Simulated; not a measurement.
A computed series for Ga2O3: response to strain

Take Ga2O3 in the corundum structure (space group R-3c, No. 167; a = 5.000 Å, c = 13.449 Å (hexagonal axes)) as the base. Axes: x lies along a and z along c of the hexagonal cell.

Strains are applied to the cell and any free atomic positions relax.

Calculations: plane-wave PAW DFT at the PBEsol level (unnamed code 420 eV), spin-orbit coupling left out.

Notes on the quantities. pressure: mean of the normal stresses, compression positive.

```tsv
change	band gap	smallest direct gap	electron mass	pressure
base	2.70 eV	2.95 eV	0.22 mₑ (at Γ)	0.00 GPa
uniaxial strain ε_zz = +0.75 %	2.63 eV	2.87 eV	0.22 mₑ (at Γ)	-1.49 GPa
uniaxial strain ε_zz = +1.50 %	2.55 eV	2.78 eV	0.22 mₑ (at Γ)	-2.92 GPa
uniaxial strain ε_zz = +2.25 %	2.48 eV	2.69 eV	0.21 mₑ (at Γ)	-4.30 GPa
uniaxial strain ε_zz = +3.00 %	2.40 eV	2.60 eV	0.21 mₑ (at Γ)	-5.63 GPa
```

Masses are band curvatures over ±0.01 Å⁻¹ around the edge. No phonon test of stability was made.
